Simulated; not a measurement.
The slab is Si(100) 2x1 dimer surface, one row of 4 dimers, 5 layers, bottom layer H-capped and fixed, every top atom capped by H; cell 7.7 x 15.3 Å; about 5 Å thick over the host's atoms, 24 atoms held; the lower dihydride is canted and the layers over it are shifted sideways by a few tenths of an Å, alike in all states. Level of theory: PBE-D3(BJ) (plane waves to 420 eV, PAW). Sampling: 2x1x1 k points. The slab states were run without spin polarisation. A thicker slab, a larger cell or a denser mesh can move such energies by a tenth of an eV or more. Each barrier is the saddle point's height over the relaxed start (climbing-image NEB, finished by a saddle search where needed); no vibrational corrections are included. The saddle order is not shown. The ends were relaxed from one prepared geometry each.

Structure at the top of the path for: the surface fragment of SiH2Cl2 exchanges a second ligand with a neighbouring Si-H group, starting from the surface left by an earlier step (SiH2Cl2 exchanges a ligand with a surface Si-H group and HCl forms), after HCl has left.

```
CELL_PARAMETERS angstrom
      7.66716     0.00000     0.00000
      0.00000    15.33432     0.00000
      0.00000     0.00000    25.00000
ATOMIC_POSITIONS crystal
  Si 0.21841 0.04169 0.30446
  Si 0.21913 0.29048 0.30548
  Si 0.53188 0.04165 0.30442
  Si 0.53249 0.29063 0.30523
  Si 0.13853 0.16657 0.25572
  Si 0.13770 0.41234 0.25437
  Si 0.61148 0.16646 0.25562
  Si 0.61044 0.41506 0.25588
  Si 0.37495 0.16077 0.19626
  Si 0.37621 0.40940 0.19576
  Si 0.87501 0.16542 0.20569
  Si 0.87294 0.41486 0.20534
  Si 0.37496 0.03505 0.14348
  Si 0.37517 0.28407 0.14288
  Si 0.87507 0.04072 0.14965
  Si 0.87475 0.29031 0.14945
  Si 0.12500 0.06250 0.09509
  Si 0.12500 0.31250 0.09509
  Si 0.62500 0.06250 0.09509
  Si 0.62500 0.31250 0.09509
  H  0.10931 0.02534 0.04000
  H  0.12448 0.15942 0.08703
  H  0.10930 0.27535 0.04000
  H  0.12444 0.40943 0.08706
  H  0.64066 0.02534 0.04000
  H  0.62555 0.15942 0.08704
  H  0.64067 0.27534 0.04000
  H  0.62563 0.40943 0.08706
  H  0.60270 0.04073 0.36039
  H  0.14769 0.04075 0.36044
  H  0.14623 0.29121 0.36114
  H  0.60361 0.28988 0.36113
  Si 0.23036 0.54159 0.29439
  Si 0.21925 0.79296 0.30549
  Si 0.54393 0.54157 0.30464
  Si 0.53263 0.79271 0.30522
  Si 0.13778 0.67094 0.25447
  Si 0.13864 0.91677 0.25569
  Si 0.61077 0.66816 0.25593
  Si 0.61144 0.91681 0.25558
  Si 0.37637 0.66188 0.19607
  Si 0.37496 0.91072 0.19619
  Si 0.87321 0.66600 0.20541
  Si 0.87505 0.91548 0.20568
  Si 0.37507 0.53514 0.14387
  Si 0.37513 0.78548 0.14308
  Si 0.87498 0.54075 0.14974
  Si 0.87478 0.79106 0.14947
  Si 0.12500 0.56250 0.09509
  Si 0.12500 0.81250 0.09509
  Si 0.62500 0.56250 0.09509
  Si 0.62500 0.81250 0.09509
  H  0.10931 0.52534 0.04000
  H  0.12448 0.65942 0.08703
  H  0.10930 0.77535 0.04000
  H  0.12444 0.90943 0.08706
  H  0.64066 0.52534 0.04000
  H  0.62555 0.65942 0.08704
  H  0.64067 0.77534 0.04000
  H  0.62563 0.90943 0.08706
  H  0.14860 0.53992 0.36113
  H  0.14651 0.79034 0.36115
  H  0.60368 0.79160 0.36114
  Si 0.37023 0.53992 0.38295
  Cl 0.04917 0.53802 0.42488
  H  0.38981 0.62399 0.41164
  H  0.39120 0.45480 0.41038
```

Forward barrier: 2.32 eV
Backward barrier: 0.60 eV
Steps of the saddle search: 10
Barrier without the D3 term at these geometries: 2.37 eV
Cost of this run: roughly 60 core-minutes
